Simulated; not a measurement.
A thermal frame of free sheet of monolayer 1H WS2, cell W16S32, with vacuum along z, from MD with PBE at 300 K. Computed with PBE (plane waves, PAW).

```yaml
plane_wave_cutoff: 420 eV
k-points: Γ only
Fermi-Dirac width: 0.050 eV
spin: not polarised; no spin-orbit coupling
```

A check of the k-sampling: on the last frame of the same run a denser mesh moved the PBE forces by 0.030 eV/Å rms and the free energy by 18 meV/atom.

```xyz
48
Lattice="12.7496 0.0000 0.0000 -6.3748 11.0415 0.0000 0.0000 0.0000 16.1423" Properties=species:S:1:pos:R:3 pbc="T T T"
S      1.6025     0.9104     9.6984
S      1.5713     0.8890     6.5457
W     -0.1010     1.7078     8.0666
S     -0.1400     3.6191     9.6586
S     -0.1082     3.5346     6.5632
W     -1.7427     4.5251     8.1717
S     -1.5885     6.3938     9.7163
S     -1.6081     6.3597     6.5969
W     -3.2413     7.3569     8.1196
S     -3.1771     9.1654     9.7916
S     -3.2000     9.1416     6.6251
W     -4.7560    10.1372     8.1942
S      4.7324     0.9372     9.7772
S      4.8008     0.8164     6.5360
W      3.2186     1.6949     8.1222
S      3.0492     3.5894     9.6578
S      3.1981     3.5364     6.5016
W      1.4334     4.4831     8.0517
S      1.5341     6.2925     9.5825
S      1.5285     6.3694     6.5279
W     -0.0387     7.3272     8.1288
S     -0.1469     9.1667     9.7341
S      0.0223     9.2030     6.6504
W     -1.6184    10.0488     8.1881
S      7.8702     0.9661     9.7367
S      8.0087     0.7494     6.5819
W      6.3391     1.7887     8.1185
S      6.3144     3.6748     9.7046
S      6.3281     3.6648     6.5869
W      4.7125     4.5572     8.0650
S      4.6431     6.3442     9.7350
S      4.7805     6.3805     6.4971
W      3.1626     7.3527     8.1271
S      3.2016     9.1308     9.7764
S      3.1218     9.2063     6.6040
W      1.5706    10.0400     8.2503
S     11.1063     0.8009     9.6574
S     11.0699     0.7787     6.4538
W      9.5362     1.8314     8.1620
S      9.3708     3.6266     9.7645
S      9.4697     3.6278     6.5624
W      7.9126     4.5508     8.1640
S      7.9237     6.4723     9.7742
S      7.8393     6.4105     6.5972
W      6.3027     7.3045     8.1977
S      6.2487     9.1688     9.7050
S      6.3745     9.1608     6.6830
W      4.7048    10.0318     8.1415
```

### Question
Give the forces on all atoms (eV/Å), the Kohn-Sham gap at the supercell's Γ point.

### Answer

| atom | Fx Fy Fz |
|---|---|
| S1 | -0.683 0.139 0.138 |
| S2 | 0.109 -0.652 0.058 |
| W3 | 0.889 0.607 0.979 |
| S4 | 0.337 -0.747 0.098 |
| S5 | -0.908 0.493 -0.603 |
| W6 | 0.659 0.118 -0.550 |
| S7 | -0.752 0.079 -0.301 |
| S8 | -0.599 0.274 -0.137 |
| W9 | 0.294 -1.202 1.491 |
| S10 | -0.564 -0.195 -0.547 |
| S11 | -0.180 0.617 -0.689 |
| W12 | -0.847 -1.443 -0.169 |
| S13 | 0.705 -0.725 -0.670 |
| S14 | 0.041 -0.156 0.323 |
| W15 | -1.107 1.841 -0.352 |
| S16 | 0.465 0.175 -0.754 |
| S17 | -0.783 0.286 0.475 |
| W18 | 2.002 -0.097 0.128 |
| S19 | 0.148 0.614 0.820 |
| S20 | 0.177 0.242 0.202 |
| W21 | -0.095 -0.340 0.070 |
| S22 | 1.465 -0.712 0.827 |
| S23 | -0.385 -0.385 -0.561 |
| W24 | -0.419 1.469 -0.520 |
| S25 | 0.709 -0.748 -0.099 |
| S26 | -0.596 1.036 0.748 |
| W27 | -0.180 0.087 0.159 |
| S28 | -0.587 -0.307 -0.379 |
| S29 | 0.289 -0.495 -0.471 |
| W30 | -0.260 -0.111 1.471 |
| S31 | 0.531 0.080 -0.587 |
| S32 | -0.499 0.532 0.838 |
| W33 | -0.395 -1.386 -0.559 |
| S34 | -0.588 -0.200 0.057 |
| S35 | -0.223 -0.692 -0.326 |
| W36 | -0.166 0.815 -0.159 |
| S37 | -0.045 0.598 0.562 |
| S38 | 0.020 0.424 1.167 |
| W39 | -0.754 -1.252 -0.772 |
| S40 | 1.221 0.068 0.066 |
| S41 | -0.065 0.075 0.085 |
| W42 | -0.397 1.024 -0.216 |
| S43 | 0.066 -0.550 -0.710 |
| S44 | 0.763 0.061 0.133 |
| W45 | -0.297 -0.226 -0.134 |
| S46 | 1.235 0.025 0.569 |
| S47 | 0.131 -0.101 -0.762 |
| W48 | 0.116 0.946 -0.432 |
- Kohn-Sham gap at the supercell's Γ point = 2.05 eV
